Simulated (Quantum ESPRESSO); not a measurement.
Output of a Quantum ESPRESSO run (abridged):

```
     Message from routine setup:
     using ibrav=0 with symmetry is DISCOURAGED, use correct ibrav instead
     G-vector sticks info
     --------------------
     sticks:   dense  smooth     PW     G-vecs:    dense   smooth      PW
     Sum        5557    4449   1231               189677   135833   19955

     bravais-lattice index     =            0
     lattice parameter (alat)  =      18.7039  a.u.
     unit-cell volume          =    3975.3574 (a.u.)^3
     number of atoms/cell      =           28
     number of atomic types    =            3
     number of electrons       =       228.00
     number of Kohn-Sham states=          137
     kinetic-energy cutoff     =      40.0000  Ry
     charge density cutoff     =     200.0000  Ry
     scf convergence threshold =      1.0E-10
     mixing beta               =       0.7000
     number of iterations used =            8  plain     mixing
     Exchange-correlation= SLA  PW   PSX  PSC
                           (   1   4  10   8   0   0   0)

     crystal axes: (cart. coord. in units of alat)
               a(1) = (  -0.346024   0.638622   0.687335 )
               a(2) = (   0.346024  -0.638622   0.687335 )
               a(3) = (   0.346024   0.638622  -0.687335 )

     reciprocal axes: (cart. coord. in units 2 pi/alat)
               b(1) = (  0.000000  0.782936  0.727447 )
               b(2) = (  1.444988  0.000000  0.727447 )
               b(3) = (  1.444988  0.782936  0.000000 )

     ./sr_pbesol_v1.uspp.F.UPF
     Pseudo is Ultrasoft + core correction, Zval = 10.0
     Using radial grid of  883 points,  6 beta functions with:
     Q(r) pseudized with  6 coefficients,  rinner =    1.400   1.400   1.400
                                                       1.400   1.400

     ./pb_pbesol_v1.uspp.F.UPF
     Pseudo is Ultrasoft + core correction, Zval = 14.0
     Using radial grid of  899 points,  6 beta functions with:
     Q(r) pseudized with  6 coefficients,  rinner =    1.000   1.000   1.000
                                                       1.000   1.000

     ./n_pbesol_v1.2.uspp.F.UPF
     Pseudo is Ultrasoft + core correction, Zval =  5.0
     Using radial grid of  729 points,  4 beta functions with:
     Q(r) pseudized with  8 coefficients,  rinner =    0.900   0.900   0.900

     atomic species   valence    mass     pseudopotential
     Sr               10.00    87.62000     Sr( 1.00)
     Pb               14.00   207.20000     Pb( 1.00)
     N                 5.00    14.00700     N ( 1.00)

      8 Sym. Ops., with inversion, found ( 4 have fractional translation)

   Cartesian axes

     site n.     atom                  positions (alat units)
         1        Sr     tau(   1) = (   0.4969593   0.0633385   0.0000000  )
         2        Sr     tau(   2) = (  -0.1509355   0.5752833   0.6873352  )
         3        Sr     tau(   3) = (   0.1509355   0.5752833   0.0000000  )
         4        Sr     tau(   4) = (   0.1950882   0.0633385   0.6873352  )
         5        Sr     tau(   5) = (  -0.0918278   0.2789628   0.5101815  )
         6        Sr     tau(   6) = (   0.4378515   0.3596590   0.1771538  )
   [... 17 lines left out ...]
        24        N      tau(  24) = (   0.2060294   0.4906021   0.2454474  )
        25        N      tau(  25) = (   0.0807343   0.8297103   0.0000000  )
        26        N      tau(  26) = (   0.2652895  -0.1910884   0.6873352  )
        27        N      tau(  27) = (   0.0807343   0.4475334   0.6873352  )
        28        N      tau(  28) = (   0.2652895   0.1910884   0.0000000  )

     number of k points=     8  Gaussian smearing, width (Ry)=  0.0015
                       cart. coord. in units 2pi/alat
        k(    1) = (   0.0000000   0.0000000   0.0000000), wk =   0.0740741
        k(    2) = (   0.4816625   0.2609787   0.0000000), wk =   0.2962963
        k(    3) = (   0.4816625   0.0000000   0.2424824), wk =   0.2962963
        k(    4) = (   0.9633251   0.2609787   0.2424824), wk =   0.5925926
        k(    5) = (  -0.0000000  -0.2609787   0.2424824), wk =   0.2962963
        k(    6) = (  -0.0000000  -0.0000000   0.4849647), wk =   0.1481481
        k(    7) = (  -0.0000000   0.5219573  -0.0000000), wk =   0.1481481
        k(    8) = (  -0.9633251  -0.0000000  -0.0000000), wk =   0.1481481

     Dense  grid:   189677 G-vectors     FFT dimensions: (  90,  90,  90)

     Smooth grid:   135833 G-vectors     FFT dimensions: (  80,  80,  75)

     Initial potential from superposition of free atoms

     starting charge     227.5649, renormalised to     228.0000

     negative rho (up, down):  9.172E-01 0.000E+00

     Self-consistent Calculation

     iteration #  1     ecut=    40.00 Ry     beta= 0.70
     Davidson diagonalization with overlap
     ethr =  1.00E-02,  avg # of iterations =  2.0

     negative rho (up, down):  9.255E-01 0.000E+00

     total energy              =   -1543.02881231 Ry
     estimated scf accuracy    <      13.80589620 Ry

     iteration #  2     ecut=    40.00 Ry     beta= 0.70
     Davidson diagonalization with overlap
     ethr =  6.06E-03,  avg # of iterations =  4.8

     negative rho (up, down):  9.342E-01 0.000E+00

     total energy              =   -1541.73822501 Ry
     estimated scf accuracy    <      58.76667310 Ry

     iteration #  3     ecut=    40.00 Ry     beta= 0.70
     Davidson diagonalization with overlap
     ethr =  6.06E-03,  avg # of iterations =  4.0

     negative rho (up, down):  9.378E-01 0.000E+00

     total energy              =   -1550.53640706 Ry
     estimated scf accuracy    <       1.73817886 Ry

   [... 12 blocks of this kind left out ...]

     iteration # 16     ecut=    40.00 Ry     beta= 0.70
     Davidson diagonalization with overlap
     ethr =  1.00E-13,  avg # of iterations =  9.1

     negative rho (up, down):  9.531E-01 0.000E+00

     total energy              =   -1550.71518367 Ry
     estimated scf accuracy    <          1.8E-10 Ry

     iteration # 17     ecut=    40.00 Ry     beta= 0.70
     Davidson diagonalization with overlap
     ethr =  1.00E-13,  avg # of iterations =  2.0

     negative rho (up, down):  9.531E-01 0.000E+00

     End of self-consistent calculation

          k = 0.0000 0.0000 0.0000 ( 16921 PWs)   bands (ev):

   -25.8115 -25.8094 -25.5854 -25.5477 -25.5369 -25.5250 -25.5134 -25.5007
   -25.4964 -25.4797 -25.4617 -25.4528 -25.4522 -25.4518  -8.4556  -8.4257
    -8.3315  -8.3296  -8.3220  -8.2435  -8.2279  -8.2019  -8.1748  -8.1717
   [... 15 lines left out ...]

          k = 0.4817 0.2610 0.0000 ( 16973 PWs)   bands (ev):

   -25.8110 -25.8094 -25.5668 -25.5523 -25.5267 -25.5190 -25.5086 -25.5029
   -25.4905 -25.4838 -25.4743 -25.4625 -25.4599 -25.4576  -8.4024  -8.3997
    -8.3780  -8.3258  -8.2999  -8.2663  -8.2339  -8.2334  -8.1973  -8.1473
   [... 15 lines left out ...]

   [... 6 blocks of this kind left out ...]

     the Fermi energy is     8.5290 ev

!    total energy              =   -1550.71518367 Ry
     estimated scf accuracy    <          8.5E-12 Ry
     smearing contrib. (-TS)   =      -0.00000000 Ry
     internal energy E=F+TS    =   -1550.71518367 Ry

     The total energy is F=E-TS. E is the sum of the following terms:
     one-electron contribution =    -318.73801576 Ry
     hartree contribution      =     267.35519936 Ry
     xc contribution           =    -444.04906469 Ry
     ewald contribution        =   -1055.28330259 Ry

     convergence has been achieved in  17 iterations

     negative rho (up, down):  9.531E-01 0.000E+00

     Forces acting on atoms (cartesian axes, Ry/au):

     atom    1 type  1   force =    -0.00563233   -0.00053966    0.00000000
     atom    2 type  1   force =     0.00563233    0.00053966    0.00000000
     atom    3 type  1   force =    -0.00563233    0.00053966    0.00000000
     atom    4 type  1   force =     0.00563233   -0.00053966    0.00000000
     atom    5 type  1   force =    -0.00087461    0.00114733   -0.00168072
     atom    6 type  1   force =     0.00087461   -0.00114733    0.00168072
   [... 17 lines left out ...]
     atom   24 type  3   force =     0.00441646    0.00241421    0.00211784
     atom   25 type  3   force =    -0.00012299   -0.00068511    0.00000000
     atom   26 type  3   force =     0.00012299    0.00068511    0.00000000
     atom   27 type  3   force =    -0.00012299    0.00068511   -0.00000000
     atom   28 type  3   force =     0.00012299   -0.00068511    0.00000000

     Total force =     0.020194     Total SCF correction =     0.000003

     negative rho (up, down):  9.531E-01 0.000E+00
          total   stress  (Ry/bohr**3)                   (kbar)     P=      -30.99
  -0.00023550  -0.00000000   0.00000000          -34.64       -0.00        0.00
   0.00000000  -0.00021908   0.00000000            0.00      -32.23        0.00
   0.00000000   0.00000000  -0.00017737            0.00        0.00      -26.09

   JOB DONE.
```

### Question
What input produced this log?

### Answer
Other spellings and defaults could give the same log, and not every line can be read from it. The input that was run (DFT, PBEsol, plane waves, GBRV 1.5 ultrasoft (PBESOL) pseudopotentials):

```fortran
&CONTROL
   calculation = 'scf'
   prefix = 'Sr7PbN6'
   outdir = './tmp'
   pseudo_dir = './'
   tprnfor = .true.
   tstress = .true.
/
&SYSTEM
   ibrav = 0
   nat = 28
   ntyp = 3
   ecutwfc = 40
   ecutrho = 200
   occupations = 'smearing'
   smearing = 'gaussian'
   degauss = 0.00147
/
&ELECTRONS
   conv_thr = 1e-10
   mixing_beta = 0.7
/
ATOMIC_SPECIES
Sr    87.6200  sr_pbesol_v1.uspp.F.UPF
Pb   207.2000  pb_pbesol_v1.uspp.F.UPF
N     14.0070  n_pbesol_v1.2.uspp.F.UPF
ATOMIC_POSITIONS {crystal}
Sr    0.049590000    0.718100000    0.767690000
Sr    0.950410000    0.281900000    0.232310000
Sr    0.450410000    0.218100000    0.668510000
Sr    0.549590000    0.781900000    0.331490000
Sr    0.589540000    0.238440000    0.085720000
Sr    0.410460000    0.761560000    0.914280000
Sr    0.152720000    0.503820000    0.914280000
Sr    0.847280000    0.496180000    0.085720000
Sr    0.910460000    0.996180000    0.648900000
Sr    0.089540000    0.003820000    0.351100000
Sr    0.347280000    0.261560000    0.351100000
Sr    0.652720000    0.738440000    0.648900000
Sr    0.250000000    0.750000000    0.500000000
Sr    0.750000000    0.250000000    0.500000000
Pb    0.250000000    0.250000000    0.000000000
Pb    0.750000000    0.750000000    0.000000000
N     0.294440000    0.976260000    0.913600000
N     0.705560000    0.023740000    0.086400000
N     0.062660000    0.380840000    0.086400000
N     0.937340000    0.619160000    0.913600000
N     0.205560000    0.119160000    0.681820000
N     0.794440000    0.880840000    0.318180000
N     0.437340000    0.523740000    0.318180000
N     0.562660000    0.476260000    0.681820000
N     0.649610000    0.116660000    0.766270000
N     0.350390000    0.883340000    0.233730000
N     0.850390000    0.616660000    0.467050000
N     0.149610000    0.383340000    0.532950000
K_POINTS {automatic}
3 3 3  0 0 0
CELL_PARAMETERS {angstrom}
  -3.424835000     6.320880000     6.803030000
   3.424835000    -6.320880000     6.803030000
   3.424835000     6.320880000    -6.803030000
```

The starting cell comes from a database of computed structures (which also holds hypothetical and non-ambient phases and stackings), without a prior relaxation at this level. With a pressure of about -3 GPa the cell is away from its equilibrium volume at this level.
